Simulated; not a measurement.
Input:

```xyz
4
Lattice="5.0826 0.0000 0.0000 0.0000 5.0826 0.0000 0.0000 0.0000 18.7963" Properties=species:S:1:pos:R:3 pbc="T T T"
Sn     2.5413     0.0000    10.6209
Sn     0.0000     2.5413     8.1755
Se     0.0000     0.0000     9.3982
Se     2.5413     2.5413     9.3982
```

Computed with PBEsol, rigid bands (plane waves, PAW, scalar-relativistic). How the cell was made: a hypothetical single sheet of SnSe with vacuum along c, cell and atoms relaxed with PBEsol.

Task: Predict the electron conductivity mass (n e² τ/σ) at 300 K, by direction if it differs.

Result: 0.94 mₑ in the plane, the same along both axes; the sheet doesn't conduct across the vacuum, so there is no finite mass along c.

Task: And the band gap?

Result: 1.07 eV at this level; semilocal functionals usually fall short of the measured gap.

Rigid bands, one relaxation time for all states, no polarons. Spin-orbit coupling is left out; where it splits the top of the valence band it changes the hole mass and can lower the gap.
